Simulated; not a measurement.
**ZnSe (model structure, started from the alpha GeTe type, Fm-3m, No. 225, 2 atoms in the cell; like a known high-pressure phase)**

Calculation: PBE (plane waves, PAW).

Settings: plane-wave cutoff 500 eV, 14×14×14 k mesh, Fermi–Dirac smearing 0.05 eV, scalar-relativistic PAW data made under PBE.

Cell (relaxed at this level):

```
ZnSe
1.0
    1.89782     1.09571     3.09913
   -1.89782     1.09571     3.09913
    0.00000    -2.19141     3.09913
Zn Se
1 1
Cartesian
  0.00000   0.00000   6.97314
  0.00000   0.00000   2.32424
```

| Item | Value |
|---|---|
| band gap | zero (no gap) |

Spin–orbit coupling is not included.

Cost on a shared machine: about 80 core-seconds (a rough figure).

A model structure was made by putting elements into a prototype or built by hand; it is no filed structure, need not be a known phase, and can be a saddle point held by its symmetry.
